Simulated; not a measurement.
# VBiO4: pressure series

Take VBiO4 (space group I4_1/a, No. 88; a = 5.166 Å, c = 11.779 Å) as the base.

Cell and atoms are relaxed at each pressure.

Computed with Kohn–Sham DFT with the PBE functional, run with PAW and 420 eV plane waves, scalar-relativistic without spin-orbit coupling, earlier PAW set.

```csv
pressure (GPa),volume per atom (Å³/atom)
-2,13.324
-1,?
0,13.099
0.9,13.005
2.1,12.885
4.5,12.663
9,12.297
```

**Question.** Fit the third-order Birch–Murnaghan form P(V) = (3B₀/2)[(V₀/V)^(7/3) − (V₀/V)^(5/3)]·[1 + (3/4)(B₀′ − 4)((V₀/V)^(2/3) − 1)] (squares taken in P) to the rows shown and predict the withheld row.

**Answer.** Least squares on the printed values gives V₀ = 13.099 Å³/atom, B₀ = 122 GPa, B₀′ = 4.8; this predicts 13.209 Å³/atom, and the run gives 13.208 Å³/atom, in agreement.

Load acts through the strain it causes; cell and atoms are relaxed under it. No phonon test of stability was made. Competing high-pressure phases were not computed. Starting moments died away, wholly or in part, for the base; another magnetic solution may exist. The final runs are not spin-polarised.
